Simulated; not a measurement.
## Effect of two layers a cell, second turned by 180° and shifted by a/√3 one way, start P6_3mc on hypothetical R-3m RuS2

Take RuS2 in the CdCl2 type structure (space group R-3m, No. 166; a = 3.250 Å, c = 15.672 Å (hexagonal axes); a hypothetical phase, not in the database extracts checked; layered, stacked along the Cartesian z axis) as the base.

One thing is altered: the layers are restacked (two layers a cell, second turned by 180° and shifted by a/√3 one way, start P6_3mc; a/√3 is a third of the long diagonal of a hexagonal layer's cell, and shifts in brackets are in units of the in-plane vectors) and relaxed.

Computed with Kohn–Sham DFT with the PBEsol-D3(BJ) functional, run with PAW and 420 eV plane waves, no spin-orbit coupling. Settings: 16×16×5 k-points, 0.05 eV Fermi–Dirac smearing, for the changed cell.

The volume per atom falls by 0.08 Å³ (15.92 Å³ → 15.84 Å³) and the energy decreases by 0.03 eV/atom (to 0.01 eV only: unlike meshes or grids). The band gap stays zero.

Cost of the whole job for the changed cell (relaxation, final SCF and bands): very roughly 2.1 core-minutes.

Stability against distortions was not tested. All final runs are without spin polarisation. RuS2 has a high density of states at the Fermi level and may be magnetic at this level. A zero or small gap of RuS2 can be the functional's error rather than a property of the material.
